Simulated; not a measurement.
Consider PtS₂ in the CdI2 type structure (space group P-3m1, No. 164; a = 3.552 Å, c = 5.127 Å).

Structures relaxed with the program, r2SCAN+rVV10, PAW, cutoff 500 eV, no spin-orbit coupling.

Base:

Simulated powder pattern, Cu Kα, λ = 1.54184 Å (kinematic, ideal powder, no thermal factors, no anomalous dispersion; the 10 strongest lines at most, above 2 %, up to 2θ = 90°):

```
2θ (°)  I/Imax (%)    hkl
------  ----------  -----
17.30           84  (001)
29.03           48  (100)
33.98          100  (011)
46.09           55  (012)
51.45           26  (110)
54.69           26  (111)
62.13           19  (103)
63.10           17  (201)
71.53           15  (202)
85.66           15  (121)
```

It is then changed as follows: full substitution Pt → C; the structure is relaxed again.

After the change:

Simulated powder pattern, Cu Kα, λ = 1.54184 Å (kinematic, ideal powder, no thermal factors, no anomalous dispersion; the 14 strongest lines at most, above 2 %, up to 2θ = 90°):

| 2θ (°) | I/Imax (%) | hkl |
|---|---|---|
| 15.17 | 54 | (001) |
| 30.62 | 26 | (002) |
| 35.66 | 11 | (100) |
| 38.96 | 100 | (011) |
| 46.66 | 3.2 | (003) |
| 47.70 | 37 | (012) |
| 60.08 | 23 | (103) |
| 64.07 | 18 | (110) |
| 66.27 | 3.3 | (111) |
| 72.67 | 12 | (112) |
| 75.24 | 9.2 | (014) |
| 77.59 | 12 | (201) |
| 82.90 | 3.8 | (113) |
| 83.66 | 6.6 | (202) |

The indices refer to each structure's own conventional cell; one index is shown for lines that coincide.

Swap products start from the parent's structure and symmetry; they can be hypothetical, and stability was not tested.
